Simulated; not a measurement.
Start from Pd in the fcc (Cu type) structure (space group Fm-3m, No. 225).

```
Pd
1.0
    0.00000     1.97138     1.97138
    1.97138     0.00000     1.97138
    1.97138     1.97138     0.00000
Pd
1
Cartesian
  0.00000   0.00000   0.00000
```

Cartesian axes are those of the cell as printed.

The values are results of PBE, PAW, 420 eV (without spin-orbit coupling), not measurements.

Before the change:

Pressure: 0.0 GPa
Shortest interatomic distance: 2.788 Å
Band gap: zero

Modification: a pure shear with ε_yz = ε_zy = -0.0094; the atoms relax in the strained cell.

### Question
Predict the new energy relative to the base.

### Answer
The energy increases by 1.1 meV/atom.

### Question
What happens to the pressure?

### Answer
The pressure (mean of the normal stresses, compression positive) is nearly the same (0.0 GPa against 0.1 GPa).

### Question
What happens to the shortest interatomic distance?

### Answer
The shortest interatomic distance drops by 0.026 Å to 2.762 Å.

### Question
How does this affect the band gap?

### Answer
The band gap is still zero.

Without a gap, meshes like the base's 20×20×20 leave anisotropic stresses uncertain by several tenths of a GPa, and small strain energies with them. No phonon test of stability was made. The final runs are not spin-polarised.
